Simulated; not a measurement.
Structures of equal composition on the (000-1) surface of 4H silicon carbide (C plane on top): (√3x√3)R30° B adatom at H3; (√3x√3)R30° B adatom at T4. The slabs share one bottom face, and each structure is named by its start. These are constructed structures in small cells; real faces may alloy, dewet or reconstruct in larger ones, and not all known structures of the face are among them. Slabs of about 11 Å, Fermi-Dirac smearing of 0.025 eV. Bottom of the slabs: H caps. Relaxed from the named starts with such symmetry as they have, on meshes of like density; energies extrapolated to zero smearing; spin only where a row says so; no spin-orbit coupling, no U. Brackets mark spin-polarised runs, whose order is one that fits the cell. Where a second, spin-polarised start was run, the lower counts.

Method: HSE06, at the PBE geometry (plane waves to 420 eV, PAW).

Question: Order them by energy per 1x1 cell (lowest first) at the level HSE06, at the PBE geometry.

Answer: (√3x√3)R30° B adatom at H3 (0.000 eV), (√3x√3)R30° B adatom at T4 (0.294 eV))
